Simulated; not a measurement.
Band offsets of ZnO less MgO at a (10-10) junction, both in the wurtzite type (MgO held in this type, which need not be the stable form) on the lattice of GaN, plain interfaces, from a 4/4 superlattice relaxed at PBE. Every level ran on that geometry; hybrids on coarser meshes.

Levels used, each named beside its values: PBE (plane waves to 420 eV, PAW); PBE with spin-orbit coupling (plane waves to 420 eV, PAW); HSE06 (plane waves to 420 eV, PAW); HSE06 with spin-orbit coupling (plane waves to 420 eV, PAW). Geometries and values that name no level are of the first. Values not marked SOC have no spin–orbit coupling; PBE gaps are too small against experiment. Its k-point mesh 7×5×1, Fermi–Dirac width 0.01 eV. HSE06 ran on meshes of its own (6×4×4, 5×3×1, 5×3×3); its edges and gaps are taken over the mesh and over extra points off it, mostly where PBE has its edges.

```
level                     valence offset (eV)  conduction offset (eV)   alignment
------------------------  -------------------  ----------------------  ----------
PBE                                     +1.28                       –           –
PBE+SOC                                 +1.28                       –           –
HSE06 edges, PBE line-up           (withheld)              (withheld)  (withheld)
HSE06                              (withheld)              (withheld)           –
HSE06+SOC                          (withheld)              (withheld)  (withheld)
```

**Question.** What belongs in the gaps?

**Answer.** 
- HSE06 edges, PBE line-up, valence offset (eV): +1.24
- HSE06 edges, PBE line-up, conduction offset (eV): -1.48
- HSE06 edges, PBE line-up, alignment: type I
- HSE06, valence offset (eV): +1.19
- HSE06, conduction offset (eV): -1.52
- HSE06+SOC, valence offset (eV): +1.20
- HSE06+SOC, conduction offset (eV): -1.52
- HSE06+SOC, alignment: type I

Against the last row, PBE's valence offset differs by +0.08 eV (PBE less that row).
